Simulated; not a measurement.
```
Mn3SnC
1.0
    3.82482     0.00000     0.00000
    0.00000     3.82482     0.00000
    0.00000     0.00000     3.82482
Mn Sn C
3 1 1
Cartesian
  0.00000   1.91241   1.91241
  1.91241   0.00000   1.91241
  1.91241   1.91241   0.00000
  0.00000   0.00000   0.00000
  1.91241   1.91241   1.91241
```

Spin-polarised, with starting moments of sign Mn+ Mn+ Mn+ Sn0 C0.

All numbers come from DFT with PBEsol, PAW potentials and a 420 eV plane-wave cutoff, scalar-relativistic without spin-orbit coupling. k-mesh 12×12×12 (Γ-centred); smearing 0.05 eV (Fermi–Dirac).

**Question.** Predict the band gap and largest site moment.

**Answer.** Band gap: zero
Largest site moment: 0.90 μB

Other magnetic orders, which the real material may have, were not ruled out. Load acts through the strain it causes; cell and atoms are relaxed under it. Whether these cells are dynamically stable was not tested. The cell was made from Mn3SnC in the anti-perovskite structure (space group Pm-3m, No. 221; ferromagnetic; a cell from a computed database, its experimental status unchecked) by this change: pressure 3 GPa.
